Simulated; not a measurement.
**A short convergence ladder for SnSe (Pm, 8 atoms in the cell)**

```
CELL_PARAMETERS angstrom
     11.62947     0.00000     0.00000
      0.00000     4.11387     0.00000
      0.00000     0.00000     4.68681
ATOMIC_POSITIONS crystal
  Sn 0.61879 0.75000 0.38722
  Sn 0.38121 0.25000 0.62345
  Sn 0.88121 0.25000 0.87655
  Sn 0.11879 0.75000 0.12345
  Se 0.14855 0.25000 0.50918
  Se 0.85145 0.75000 0.49082
  Se 0.35145 0.75000 0.00918
  Se 0.64855 0.25000 0.99082
```

Base method: PBE (plane waves, PAW).

Base settings: basis.ecutwfc = 420 eV; kpoints.mp_grid.grid = 1 4 3; hamiltonian.xc = pbe; hamiltonian.pseudopotentials = {kind: paw} (the program's default PAW files); scf.occupations.method = fixed.

**The width of Fermi-Dirac smearing**

In this ladder: scf.occupations.method = fermi_dirac.

The mesh stays at the base's, so the ladder's end is converged at best in this setting alone.

Only quantities that move along the ladder and can be compared are tabulated; the gap is left out on so coarse a mesh.

```tsv
scf.occupations.width	free energy less the last step's (meV/atom)	pressure (GPa)	largest difference of a force vector from the last step's (eV/Å)
1 eV	-629.11	4.81	0.754
0.5 eV	-95.69	2.12	0.250
0.2 eV	-3.80	1.82	0.032
0.1 eV	-0.10	1.84	0.002
0.02 eV	0.00	1.84	0.000
```

Widest scf.occupations.width that holds the free energy within 1 meV/atom of the last step, with all finer ones: 0.1 eV; the step before is off by 3.8 meV/atom.

Widest scf.occupations.width that holds the pressure within 1 GPa of the last step, with all finer ones: 0.5 eV; the step before is off by 3.0 GPa.

Widest scf.occupations.width that holds the forces within 0.02 eV/Å of the last step, with all finer ones: 0.1 eV; the step before is off by 0.032 eV/Å.

On the base run: the starting cell comes from a database of computed structures (which also holds hypothetical and non-ambient phases and stackings), without a prior relaxation at this level. Its lattice was rescaled by up to half a per cent. One atom was moved a little off its site on purpose. The program's pressure includes its estimate of the finite-basis (Pulay) stress.

Keys are those of the program.
